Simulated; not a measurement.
Band offsets of GaP less Si at a (110) junction, both in the zinc blende type on the lattice of Si, plain interfaces, from a 5/5 superlattice relaxed at PBE. r2SCAN ran on that geometry too; HSE06 ran only on the bulk cells of Si and strained GaP, as relaxed at PBE.

Methods: PBE (plane waves to 420 eV, PAW); r2SCAN (plane waves to 500 eV, PAW); HSE06 (plane waves to 420 eV, PAW). Geometries and values that name no level are of the first. No spin–orbit coupling; PBE gaps are too small against experiment. Its k-point mesh 6×5×2, Fermi–Dirac width 0.01 eV. In the bulk cells PBE's mesh is 8×6×8 and HSE06's is 5×4×5; HSE06's edges and gaps are taken over the mesh and over extra points off it, mostly where PBE has its edges.

| level | valence offset (eV) | conduction offset (eV) | alignment |
|---|---|---|---|
| PBE | -0.28 | +0.66 | type I |
| r2SCAN | -0.32 | +0.69 | type I |
| HSE06 edges, PBE line-up | [?] | [?] | [?] |

### Question
What belongs in the gaps?

### Answer

- HSE06 edges, PBE line-up, valence offset (eV): -0.37
- HSE06 edges, PBE line-up, conduction offset (eV): +0.72
- HSE06 edges, PBE line-up, alignment: type I

Against the last row, PBE's valence offset differs by +0.09 eV and its conduction offset by -0.06 eV (PBE less that row).
